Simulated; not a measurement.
Input and output of a self-consistent single point for NbH (I4mm, 2 atoms in the cell) (unnamed code).

Method: PBEsol, default PAW files made with PBE (plane waves; the unnamed code).

The change in words: lattice scaled by 0.98; kpoints.mp_grid.grid: 14 14 14 → 34 34 34; scf.occupations.width: 0.1 eV → 0.05 eV. Reference geometry:
```
CELL_PARAMETERS angstrom
     -1.59893     1.59893     1.97438
      1.59893    -1.59893     1.97438
      1.59893     1.59893    -1.97438
ATOMIC_POSITIONS crystal
  Nb 0.01266 0.01266 0.00000
  H  0.50000 0.50000 0.00000
```

Reference input (self-consistent single point, DFT, PBEsol, plane waves, default PAW files made with PBE): basis.ecutwfc = 420 eV; kpoints.mp_grid.grid = 14 14 14; hamiltonian.xc = pbesol; hamiltonian.pseudopotentials = {kind: paw} (the program's default PAW files); scf.occupations.method = fermi_dirac; scf.occupations.width = 0.1 eV. This run's input differs from it in these lines:

Unnamed-code input:
```diff
@@ -2,8 +2,8 @@
   lattice:
-    - [-1.598930, 1.598930, 1.974378]
-    - [1.598930, -1.598930, 1.974378]
-    - [1.598930, 1.598930, -1.974378]
+    - [-1.566951, 1.566951, 1.934890]
+    - [1.566951, -1.566951, 1.934890]
+    - [1.566951, 1.566951, -1.934890]
   atoms:
-    - { symbol: Nb, position_ang: [-0.000000, 0.000000, 0.049999] }
-    - { symbol: H, position_ang: [0.000000, 0.000000, 1.974378] }
+    - { symbol: Nb, position_ang: [0.000000, -0.000000, 0.048999] }
+    - { symbol: H, position_ang: [0.000000, 0.000000, 1.934890] }
 basis:
@@ -12,3 +12,3 @@
   mp_grid:
-    grid: [14, 14, 14]
+    grid: [34, 34, 34]
 hamiltonian:
@@ -20,3 +20,3 @@
     method: fermi_dirac
-    width: 0.1 eV
+    width: 0.05 eV
 output:
```

Output (repeated stretches shortened):

```
SCF iter   1: F=—  HF=-4511.467665 eV  |F-HF|=—  |Δ(HF+E_count)|=         —  Δρ=7.83e-3  dr2=6.86e-3  ethr=1.77e-3  ⟨swp⟩=5.0  Hψ=173791  notcnv=0
all-band conjugate gradients solve this SCF's bands
preconditioner: auto → none
SCF iter   2: F=—  HF=-4511.466564 eV  |F-HF|=—  |Δ(HF+E_count)|=   1.10e-3  Δρ=4.53e-3  dr2=2.42e-3  ethr=4.90e-5  ⟨swp⟩=1.1  Hψ=54185  notcnv=0
SCF iter   3: F=—  HF=-4511.465879 eV  |F-HF|=—  |Δ(HF+E_count)|=   6.85e-4  Δρ=4.31e-4  dr2=2.06e-5  ethr=1.73e-5  ⟨swp⟩=2.0  Hψ=33987  notcnv=0
SCF iter   4: F=—  HF=-4511.465875 eV  |F-HF|=—  |Δ(HF+E_count)|=   3.84e-6  Δρ=1.24e-4  dr2=2.32e-6  ethr=1.47e-7  ⟨swp⟩=2.0  Hψ=50904  notcnv=0
SCF iter   5: F=—  HF=-4511.465875 eV  |F-HF|=—  |Δ(HF+E_count)|=   4.17e-7  Δρ=5.06e-5  dr2=2.35e-7  ethr=1.66e-8  ⟨swp⟩=2.2  Hψ=40321  notcnv=0
SCF iter   6: F=-4511.465875 eV  HF=-4511.465875 eV  |F-HF|=2.03e-8  |Δ(HF+E_count)|=   2.87e-8  Δρ=1.89e-5  dr2=3.25e-8  ethr=7.14e-10  ⟨swp⟩=4.1  Hψ=92947  notcnv=0
SCF 1 converged in 6 iterations: F = -4511.465875 eV  dr2 = 3.25e-8
Free energy (F): -4511.465875 eV
Internal energy: -4511.456777 eV  (E = F + TS)
E sigma→0 (E₀):  -4511.461326 eV
Entropy (-TS):   -0.009097 eV (-4.549 meV/atom)
Fermi energy:    18.326277 eV
--- Forces (eV/Å), atoms counted from 1 ---
  atom   1  Nb    -0.00000000    -0.00000000    -0.53296490
  atom   2  H      0.00000000     0.00000000     0.53294679
--- Stress (GPa, compression-positive) ---
        7.414695       0.000000      -0.000000
        0.000000       7.414695       0.000000
       -0.000000       0.000000       9.017671
  P = ⅓ Tr σ = 7.9490 GPa (79.490 kbar)
  The stress holds the Pulay correction. Without it, at fixed plane waves, as pw.x and ABINIT print it: P = 7.8309 GPa
```

The run converged in 6 iterations. Against the reference run the free energy rises by 10.8 meV/atom (a large part of it from the narrower smearing, which shrinks the −TS term from −18.1 to −4.5 meV/atom, and not from the compression), the pressure goes from -4.67 to 7.95 GPa and the largest force goes from 0.462 to 0.533 eV/Å.

The starting cell comes from a database of computed structures (which also holds hypothetical and non-ambient phases and stackings), without a prior relaxation at this level. Its lattice was rescaled by up to half a per cent. One atom was moved a little off its site on purpose, which lowers the symmetry from I4/mmm to I4mm. Hydrogen sits here in octahedral sites of a stretched bcc niobium lattice, a hypothetical arrangement: in real niobium hydride it takes tetrahedral sites. For this run, on top of that: lattice scaled by 0.98. Spin polarisation is off. With a pressure of about 8 GPa the cell is away from its equilibrium volume at this level. The unnamed code's pressure includes its estimate of the finite-basis (Pulay) stress.

Cost on one core of a shared machine: roughly 50 s.
